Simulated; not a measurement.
Starting geometry of a relaxation of a model of amorphous silicon nitride (Si36N48), as a machine-learned potential (CHGNet) and a short ab initio anneal left it, thermal displacements included (the thermostat lags, so the frame can be far hotter than the set 300 K). It is a model cell: composition and starting density were chosen by hand, and all elements were melted together.

```
N4Si3
1.0
    9.78794     0.00000     0.00000
    0.00000     9.78794     0.00000
    0.00000     0.00000     9.78794
Si N
36 48
Cartesian
  1.53645   6.45669   8.67320
  8.49731   5.36212   9.29585
  6.86427   7.21980   7.83233
  4.68621   1.64009   9.00965
  3.94128   6.12082   6.41781
  1.09362   8.97982   6.63111
  1.23536   2.72074   5.34872
  6.05386   1.31297   2.20833
  3.54205   8.32812   8.99894
  3.68019   6.06988   0.85472
  3.28897   1.18269   6.48520
  5.40626   3.29429   7.15656
  0.59575   0.32167   1.26896
  5.20586   5.39154   8.76533
  1.66941   4.77955   3.14778
  0.67280   1.87012   8.11195
  8.56984   1.96486   3.52872
  8.76826   4.99878   2.73873
  3.25605   0.48169   1.65738
  5.45926   8.69835   5.99199
  6.27202   3.82243   3.91720
  4.17022   5.93312   3.49505
  1.38460   4.87324   6.36708
  6.23845   1.07689   5.11418
  1.48301   0.72061   4.19515
  0.02143   2.94316   0.93731
  4.14401   3.48493   1.61563
  7.54779   2.26635   9.19886
  8.14415   9.75147   7.42161
  5.47828   8.32700   2.70536
  9.13550   6.92543   6.61344
  6.87418   6.62168   4.45937
  1.48401   7.57307   1.53539
  1.75904   7.11592   4.61026
  6.27900   9.25802   0.13619
  8.26732   7.41996   1.87733
  9.27286   1.66453   1.96073
  6.09235   2.70686   8.53279
  6.90431   9.76380   6.21168
  5.95064   2.83034   5.61980
  7.90627   3.77156   3.67256
  4.65632   9.68503   9.12466
  7.54909   6.63383   6.12895
  5.80363   7.96816   4.33061
  2.58895   1.84314   4.89589
  4.65570   4.65502   0.56294
  0.43656   4.09317   2.21019
  9.74179   1.60676   4.93126
  9.63860   6.29938   8.31255
  9.24922   8.72116   6.78450
  2.48979   5.57563   7.44687
  0.74788   3.17888   7.00493
  6.78118   1.15355   0.51036
  4.01746   2.26659   7.47731
  3.37910   6.50522   4.82513
  1.80269   0.89215   2.60091
  0.73949   6.46050   5.79193
  8.64510   1.29058   8.32941
  8.63600   3.67929   9.50932
  6.73747   8.19512   1.61912
  7.16201   1.19257   3.58989
  4.35278   6.92953   9.31856
  1.82517   6.20721   0.45761
  1.88202   0.56611   7.23927
  8.58559   5.86778   1.19897
  5.27186   2.81814   2.75062
  1.77234   8.86243   4.83455
  5.73843   5.42195   4.27024
  4.78550   0.01822   2.22671
  6.88925   5.65646   8.71172
  2.56971   8.94292   0.75212
  2.09133   8.11685   7.97396
  3.33320   4.55909   2.61270
  8.34070   6.64557   3.47227
  1.10865   1.82805   9.75875
  9.78415   8.40412   1.44981
  4.96427   7.55209   7.10431
  3.63944   2.05586   0.74532
  4.56121   0.27408   5.59879
  1.76267   4.40350   4.87325
  1.38639   6.57400   2.98375
  4.32499   7.00947   2.17264
  7.34020   8.62344   8.69588
  4.95076   4.84599   7.22325
```

All values below come from PBE, scalar-relativistic without spin-orbit coupling (plane waves to 420 eV, PAW). Sampling: the zone centre alone; Fermi-Dirac width 0.02 eV; no spin polarisation. The cell may change its volume, not its shape.

Cut-offs for bonds: Si-Si 2.60 Å, Si-N 2.04 Å, N-N 1.70 Å. Two cations that share two anions don't count as bonded, nor two that share one unless they lie closer than Si-Si 2.38 Å.

Question: What does the relaxation do?

Answer: The energy falls by 169 meV/atom in 8 steps, and the largest force component goes from 5.59 to 0.010 eV/Å. The run converged. The volume changes by +0.3 %, to 940.1 Å³ (the energy change holds a step of up to some meV/atom where a fresh plane-wave basis is taken at the new cell). Stress components of up to 2.2 GPa stay. Mean coordination at one set of cut-offs (metal atoms count anions alone where O, N, F or Cl are present): Si 3.94 to 4.00, N 2.96 to 3.00.

Question: How do the atoms move (Å, apart from the cell's own change and a common shift)?

Answer: 
| atom | dx | dy | dz |
|---|---|---|---|
| N80 | -0.47 | -0.10 | -0.16 |
| N48 | 0.06 | -0.07 | -0.36 |
| Si6 | 0.24 | 0.01 | 0.23 |
| N50 | 0.21 | -0.04 | 0.21 |
| N56 | 0.03 | -0.27 | -0.08 |
| Si3 | -0.21 | -0.08 | -0.17 |
| N66 | 0.22 | 0.10 | -0.13 |
| N64 | -0.14 | 0.22 | 0.04 |
| N67 | -0.07 | 0.03 | 0.25 |
| N77 | 0.12 | -0.07 | -0.21 |
| N59 | -0.11 | -0.08 | 0.20 |
| Si13 | -0.10 | 0.20 | 0.09 |
| Si5 | -0.02 | 0.00 | 0.23 |
| N58 | 0.00 | 0.04 | -0.23 |
| N49 | 0.02 | -0.22 | -0.05 |
| N55 | -0.04 | -0.10 | 0.20 |
| Si7 | -0.21 | 0.01 | -0.05 |
| N75 | -0.20 | -0.02 | 0.08 |
| Si20 | 0.02 | 0.03 | -0.21 |
| Si22 | 0.09 | -0.10 | 0.16 |
| N41 | 0.10 | -0.06 | -0.16 |
| Si31 | 0.08 | 0.07 | 0.16 |
| N81 | 0.12 | 0.13 | 0.06 |
| Si11 | -0.06 | 0.06 | -0.17 |
| N83 | -0.06 | -0.07 | -0.16 |
| N71 | 0.13 | -0.13 | 0.04 |
| N82 | 0.03 | -0.05 | 0.17 |
| N63 | 0.16 | 0.09 | 0.02 |
| N44 | 0.17 | 0.03 | -0.06 |
| N72 | 0.14 | -0.10 | 0.01 |
| N69 | 0.02 | 0.06 | 0.16 |
| Si32 | 0.12 | 0.01 | 0.12 |
| N61 | -0.12 | -0.07 | 0.09 |
| N43 | 0.06 | 0.11 | 0.11 |
| N78 | 0.14 | -0.08 | 0.02 |
| Si14 | 0.06 | -0.03 | 0.15 |
| Si21 | 0.04 | -0.14 | 0.07 |
| Si24 | -0.09 | 0.08 | 0.10 |
| N76 | -0.02 | 0.16 | -0.01 |
| N46 | -0.12 | -0.01 | -0.09 |
| N37 | -0.15 | -0.02 | -0.02 |
| N60 | 0.03 | 0.09 | -0.12 |
| Si12 | -0.10 | -0.05 | -0.10 |
| N51 | 0.00 | -0.15 | 0.02 |
| N68 | 0.09 | -0.10 | -0.06 |
| Si18 | -0.05 | 0.07 | -0.12 |
| Si23 | -0.15 | 0.02 | 0.01 |
| N70 | 0.01 | 0.14 | 0.04 |
| N47 | 0.02 | 0.11 | -0.10 |
| Si35 | 0.11 | 0.00 | -0.09 |
| N65 | -0.02 | 0.11 | -0.07 |
| Si1 | 0.08 | -0.03 | -0.11 |
| Si29 | -0.05 | -0.12 | -0.01 |
| N42 | 0.12 | -0.01 | -0.04 |
| N52 | -0.05 | 0.09 | -0.06 |
| N53 | 0.03 | -0.05 | 0.11 |
| Si36 | 0.04 | 0.11 | -0.04 |
| N45 | -0.11 | 0.02 | 0.04 |
| N40 | 0.07 | 0.01 | -0.10 |
| Si34 | 0.02 | 0.10 | 0.07 |
| N79 | -0.03 | 0.06 | -0.09 |
| Si9 | 0.03 | 0.07 | 0.09 |
| Si25 | 0.04 | -0.10 | 0.00 |
| Si15 | -0.01 | 0.10 | -0.04 |
| Si10 | 0.04 | 0.05 | 0.08 |
| N73 | -0.01 | 0.02 | 0.10 |
| N74 | -0.08 | -0.04 | -0.06 |
| N62 | 0.09 | -0.02 | 0.02 |
| N54 | -0.09 | -0.01 | 0.00 |
| Si30 | -0.03 | -0.05 | -0.06 |
| Si19 | 0.06 | -0.04 | -0.05 |
| Si2 | -0.06 | -0.02 | 0.05 |
| Si16 | -0.07 | -0.01 | -0.03 |
| Si4 | -0.07 | 0.02 | -0.01 |
| Si27 | 0.06 | -0.04 | 0.02 |
| Si26 | -0.04 | 0.01 | 0.06 |
| N84 | 0.04 | 0.05 | 0.01 |
| Si33 | 0.01 | 0.06 | -0.02 |
| N38 | -0.04 | -0.05 | -0.01 |
| N57 | -0.05 | 0.02 | 0.02 |
| Si28 | 0.01 | -0.06 | -0.01 |
| Si17 | -0.03 | 0.03 | -0.04 |
| N39 | -0.03 | 0.01 | 0.02 |
| Si8 | 0.01 | 0.00 | 0.02 |
